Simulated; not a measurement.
Zinc-blende MgSe (model structure): properties by level of theory

```json
[
 {"level (code)": "PBEsol", "lattice constant a (Å)": "?", "enthalpy of formation (eV/atom)": "?"},
 {"level (code)": "PBE-D3(BJ)", "lattice constant a (Å)": "?", "enthalpy of formation (eV/atom)": "-1.226"},
 {"level (code)": "PBE-D4", "lattice constant a (Å)": "5.926", "enthalpy of formation (eV/atom)": "-1.265"},
 {"level (code)": "rVV10", "lattice constant a (Å)": "5.990", "enthalpy of formation (eV/atom)": "-1.269"},
 {"level (code)": "r²SCAN+rVV10", "lattice constant a (Å)": "5.926", "enthalpy of formation (eV/atom)": "?"}
]
```

Problem. Fill in the missing entries.

Solution. 
- PBEsol, lattice constant a (Å): 5.937
- PBEsol, enthalpy of formation (eV/atom): -1.213
- PBE-D3(BJ), lattice constant a (Å): 5.912
- r²SCAN+rVV10, enthalpy of formation (eV/atom): -1.449

Caveats: a distance lies near a switch of the dispersion term, which can move the cell (PBE-D4). The program's density-functional and Hartree–Fock values are scalar-relativistic unless marked +SOC, with PAW data made under PBE.

A model structure was made by putting elements into a prototype or built by hand; it is no filed structure, need not be a known phase, and can be a saddle point held by its symmetry.
